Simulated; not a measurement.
MgS, response to strain

The reference is MgS in the rock salt structure (space group Fm-3m, No. 225; a = 5.2030 Å). Axes: x, y, z lie along the cube axes.

Strains are applied to the cell and any free atomic positions relax; under biaxial strain the out-of-plane vector relaxes too.

The values are results of an electronic-structure code, r2SCAN, PAW, cutoff 500 eV, without spin-orbit coupling, not measurements.

Candidates:
(a) biaxial strain +0.83 %, plane normal [111], relaxed out of plane
(b) biaxial strain +2.50 %, plane normal [111], relaxed out of plane
(c) biaxial strain +1.25 %, plane normal [111], relaxed out of plane

Notes on the quantities. in-plane stress: mean in-plane stress (compression positive).

### Question
Order them by in-plane stress, highest first.

### Answer
(a) biaxial strain +0.83 %, plane normal [111], relaxed out of plane (-1.4 GPa), (c) biaxial strain +1.25 %, plane normal [111], relaxed out of plane (-2.2 GPa), (b) biaxial strain +2.50 %, plane normal [111], relaxed out of plane (-4.1 GPa)

Whether these cells are dynamically stable was not tested.
